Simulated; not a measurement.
Band structure of Bi2Te3 (P1, 5 atoms in the cell).

```yaml
crystal:
  lattice:
    - [2.20906, 1.27540, 10.75243]
    - [-2.20906, 1.27540, 10.75243]
    - [0.00000, -2.55081, 10.75243]
  atoms:
    - { symbol: Bi, position: [0.60597, 0.60129, 0.60110] }
    - { symbol: Bi, position: [0.39906, 0.40013, 0.39041] }
    - { symbol: Te, position: [0.77104, 0.78986, 0.78804] }
    - { symbol: Te, position: [0.21857, 0.21303, 0.22143] }
    - { symbol: Te, position: [0.00535, 0.99569, 0.99902] }
```

Method of the run: LDA (PW92), PAW files made with PBE (plane waves).

Settings: kpoints.mp_grid.grid = 4 4 4; hamiltonian.xc = lda; hamiltonian.pseudopotentials = {kind: paw} (the program's default PAW files); scf.occupations.method = gaussian; scf.occupations.width = 0.01 eV; kpoints.band_path.path = [[0.0, 0.0, 0.0], [0.5, 0.0, 0.0], [0.5, 0.17604641, -0.17604641]]; kpoints.band_path.npoints = 10.

The starting cell comes from a database of computed structures (which also holds hypothetical and non-ambient phases and stackings), without a prior relaxation at this level. Its atoms were displaced at random from the sites of space group no. 166. Spin-orbit coupling is off.

Q: Predict the gap along the standard path and the places of the band edges.

A: The gap along the path is 0.52 eV, direct at Γ to within 0.01 eV.

Levels in eV from the top of the valence band on the path, bands 36 to 43:
```csv
point,36,37,38,39,40,41,42,43
Γ,-1.14,-0.51,-0.50,0.00,0.52,1.14,1.23,2.07
L,-2.35,-1.59,-0.63,-0.46,0.94,1.79,2.70,3.01
B1,-2.30,-1.30,-0.68,-0.47,1.63,2.04,2.57,3.57
```

Keys are those of the program.
